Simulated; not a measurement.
Input and output of a self-consistent single point for a (001) slab of KBr (cut from a parent of space group no. 225; 8 atoms in the cell) (unnamed code).

Method of the run: PBE (plane waves, PAW; the unnamed code).

The change in words: vacuum of 4 angstrom (first run: 14 Å). Reference geometry:
```
CELL_PARAMETERS angstrom
      4.64357     0.00000     0.00000
     -4.64357     4.64357     0.00000
      0.00000     0.00000    23.85049
ATOMIC_POSITIONS crystal
  Br 0.00000 0.50000 0.43117
  Br 0.00000 0.00000 0.29350
  Br 0.00000 0.50000 0.70651
  Br 0.00000 0.00000 0.56883
  K  0.00000 0.00000 0.43117
  K  0.00000 0.50000 0.29350
  K  0.00000 0.00000 0.70651
  K  0.00000 0.50000 0.56883
```

Reference input (self-consistent single point, DFT, PBE, plane waves, default PAW files): basis.ecutwfc = 420 eV; kpoints.mp_grid.grid = 5 5 1; hamiltonian.xc = pbe; hamiltonian.pseudopotentials = {kind: paw} (the program's default PAW files); scf.occupations.method = fermi_dirac; scf.occupations.width = 0.01 eV. This run's input differs from it in these lines:

Unnamed-code input:
```diff
@@ -4,12 +4,12 @@
     - [-4.64357000, 4.64357000, 0.00000000]
-    - [0.00000000, 0.00000000, 23.85048800]
+    - [0.00000000, 0.00000000, 13.85049000]
   atoms:
-    - { symbol: Br, position: [0.00000000, 0.50000000, 0.43116500] }
-    - { symbol: Br, position: [0.00000000, 0.00000000, 0.29349500] }
-    - { symbol: Br, position: [0.00000000, 0.50000000, 0.70650500] }
-    - { symbol: Br, position: [0.00000000, 0.00000000, 0.56883500] }
-    - { symbol: K, position: [0.00000000, 0.00000000, 0.43116500] }
-    - { symbol: K, position: [0.00000000, 0.50000000, 0.29349500] }
-    - { symbol: K, position: [0.00000000, 0.00000000, 0.70650500] }
-    - { symbol: K, position: [0.00000000, 0.50000000, 0.56883500] }
+    - { symbol: Br, position: [1.00000000, 0.50000000, 0.38146600] }
+    - { symbol: Br, position: [0.00000000, 0.00000000, 0.14439900] }
+    - { symbol: Br, position: [1.00000000, 0.50000000, 0.85560100] }
+    - { symbol: Br, position: [0.00000000, 0.00000000, 0.61853400] }
+    - { symbol: K, position: [0.00000000, 0.00000000, 0.38146600] }
+    - { symbol: K, position: [1.00000000, 0.50000000, 0.14439900] }
+    - { symbol: K, position: [0.00000000, 0.00000000, 0.85560100] }
+    - { symbol: K, position: [1.00000000, 0.50000000, 0.61853400] }
 basis:
```

Output (repeated stretches shortened):

```
SCF iter   1: F=—  HF=-17297.874923 eV  |F-HF|=—  |Δ(HF+E_count)|=         —  Δρ=2.61e-4  dr2=1.84e-3  ethr=1.77e-3  ⟨swp⟩=10.8  Hψ=1262  notcnv=0
all-band conjugate gradients solve this SCF's bands
preconditioner: auto → Resta (q_TF=auto, 2.111 Å⁻¹)
SCF iter   2: F=—  HF=-17297.874049 eV  |F-HF|=—  |Δ(HF+E_count)|=   8.74e-4  Δρ=1.87e-4  dr2=5.18e-4  ethr=2.87e-6  ⟨swp⟩=3.3  Hψ=558  notcnv=0  defer=16
SCF iter   3: F=—  HF=-17297.873935 eV  |F-HF|=—  |Δ(HF+E_count)|=   1.14e-4  Δρ=1.07e-4  dr2=7.18e-5  ethr=8.10e-7  ⟨swp⟩=2.5  Hψ=332  notcnv=0  defer=16
SCF iter   4: F=—  HF=-17297.874139 eV  |F-HF|=—  |Δ(HF+E_count)|=   2.04e-4  Δρ=3.36e-5  dr2=6.59e-6  ethr=1.12e-7  ⟨swp⟩=2.0  Hψ=380  notcnv=0  defer=16
SCF iter   5: F=—  HF=-17297.874141 eV  |F-HF|=—  |Δ(HF+E_count)|=   1.69e-6  Δρ=8.69e-6  dr2=3.02e-7  ethr=1.03e-8  ⟨swp⟩=2.0  Hψ=312  notcnv=0  defer=16
SCF iter   6: F=-17297.874141 eV  HF=-17297.874141 eV  |F-HF|=2.12e-8  |Δ(HF+E_count)|=   1.90e-7  Δρ=3.32e-6  dr2=4.53e-8  ethr=1.56e-10  ⟨swp⟩=12.3  Hψ=1200  notcnv=0
SCF 1 converged in 6 iterations: F = -17297.874141 eV  dr2 = 4.53e-8
Free energy (F): -17297.874141 eV
Internal energy: -17297.874141 eV  (E = F + TS)
E sigma→0 (E₀):  -17297.874141 eV
Fermi energy:    2.989459 eV
--- Forces (eV/Å), atoms counted from 1 ---
  atom   1  Br     0.00000000     0.00000000    -0.01281854
  atom   2  Br     0.00000000     0.00000000    -0.17451318
  atom   3  Br     0.00000000     0.00000000     0.17451318
  atom   4  Br     0.00000000     0.00000000     0.01281854
  atom   5  K      0.00000000     0.00000000    -0.00730866
  atom   6  K      0.00000000     0.00000000    -0.11781406
  atom   7  K      0.00000000     0.00000000     0.11781406
  atom   8  K      0.00000000    -0.00000000     0.00730866
--- Stress (GPa, compression-positive) ---
        0.716307       0.000000       0.000000
        0.000000       0.716307       0.000000
        0.000000       0.000000       0.296182
  P = ⅓ Tr σ = 0.5763 GPa (5.763 kbar)
  The stress holds the Pulay correction. Without it, at fixed plane waves, as pw.x and ABINIT print it: P = 0.5711 GPa
```

The run converged in 6 iterations. Against the reference run the free energy falls by 20.6 meV/atom, the largest force goes from 0.119 to 0.175 eV/Å and the gap on the mesh goes from 4.412 to 4.329 eV.

The starting cell has typed, rounded lattice constants, without a prior relaxation at this level. The slab is cut from that crystal, and its faces are unrelaxed. Its lattice was rescaled by up to half a per cent. Spin polarisation is off, as suits the non-polar face of a closed-shell ionic salt; a gap of a slab can lie between surface states.
